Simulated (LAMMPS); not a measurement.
MD of Pd (fcc) at zero pressure, 2048 atoms, as a crystal; each row is its own run.

Level of theory: classical MD, pair style meam, file library.meam (library.meam-Pd) (LAMMPS).

```csv
T (K),volume (Å³/atom)
200,14.809
300,14.837
820,14.929
1370,15.026
1650,15.095
1920,15.221
```

Problem. Fit a straight line, y = a + b x, to these rows (x is the first column, y the second) and predict the run at x = 1100.

Solution. Least squares gives a = 14.758 and b = 0.0002182. At x = 1100 the fit predicts 14.999 Å³/atom. The run itself gave 14.9740 ± 0.0005 Å³/atom, so the fit is 0.17 % high.

Caution: the potential MEAM library.meam-Pd is a first-neighbour MEAM set with a 4 Å cutoff, used here without a parameter file and away from the static properties it was fitted to.

Caution (rows 1650 and 1920): these crystals lie over the melting point of about 1630 K that MEAM library.meam-Pd gives, the first only just, so the one at 1920 K is clearly superheated and the one at 1650 K is at the edge of melting.
